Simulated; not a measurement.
# Response to strain in AlP

Start from AlP in the zinc blende structure (space group F-43m, No. 216; a = 5.508 Å). Axes: x, y, z lie along the cube axes.

Strains are applied to the cell and any free atomic positions relax.

Levels (PAW): PBE (420 eV, without spin-orbit coupling); r2SCAN (500 eV, no SOC); HSE06 (420 eV, spin-orbit coupling left out); PBE+SOC (420 eV, with spin-orbit coupling).

Band gaps by level, all at the geometries relaxed with PBE:

```tsv
case	PBE	r2SCAN	HSE06	PBE+SOC
base	1.63 eV	1.96 eV	2.31 eV	1.61 eV
isotropic strain −4.11 %	1.37 eV	1.70 eV	2.05 eV	1.34 eV
uniaxial strain ε_xx = −1.24 %	1.53 eV	1.85 eV	2.21 eV	1.52 eV
uniaxial strain ε_xx = −0.29 %	1.61 eV	1.93 eV	2.29 eV	1.59 eV
uniaxial strain ε_zz = −1.97 %	1.47 eV	1.78 eV	2.14 eV	1.46 eV
strain tensor (xx, yy, zz, yz, xz, xy) = (+0.04, −0.80, −0.25, −0.41, −0.59, −0.83) %	1.48 eV	1.80 eV	2.16 eV	1.47 eV
```

Single points use the geometry relaxed with PBE. The hybrid gap comes from the SCF mesh plus the semilocal run's edge points and a few special points and is an upper bound. Differences between runs with and without spin-orbit coupling are approximate. No phonon test of stability was made.
